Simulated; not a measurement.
## LiNbO3: isotropic strain −5.05 %

Take LiNbO3 (space group R-3c, No. 167; a = 5.223 Å, c = 13.795 Å (hexagonal axes)) as the base.

It is then changed as follows: an isotropic linear strain of −5.05 %; the atoms relax in the strained cell.

Calculations: plane-wave PAW DFT at the PBE level (unnamed code 420 eV), without spin-orbit coupling. k-mesh 8×8×8 (Γ-centred); smearing 0.05 eV (Fermi–Dirac).

The space group stays R-3c (No. 167) and the shortest interatomic distance falls by 0.2114 Å (1.987 Å → 1.775 Å). The energy goes up by 138 meV/atom and the pressure (mean of the normal stresses, compression positive) goes up by 32.724 GPa (-0.01 GPa → 32.72 GPa). The band gap rises by 0.343 eV to 2.85 eV and the gap character changes from indirect, Γ–S₀ (43 % along) → F to indirect, Γ → F. The smallest direct gap increases by 0.316 eV to 2.94 eV and the valence-band top at Γ (three highest levels, from the VBM) is 0.00, -0.29, -0.29 eV. The valley order (the lowest conduction-band minima on the path, energy above the VBM, named in the base's zone) becomes F (1/2, 0, 1/2) 2.85 eV; Γ 2.94 eV (base: F (1/2, 0, 1/2) 2.50 eV; Γ 2.55 eV) and the largest internal atomic displacement is 0.111 Å.

Cost of the whole job for the changed cell (relaxation, final SCF and bands): roughly 2.3 core-minutes.

Whether these cells are dynamically stable was not tested.
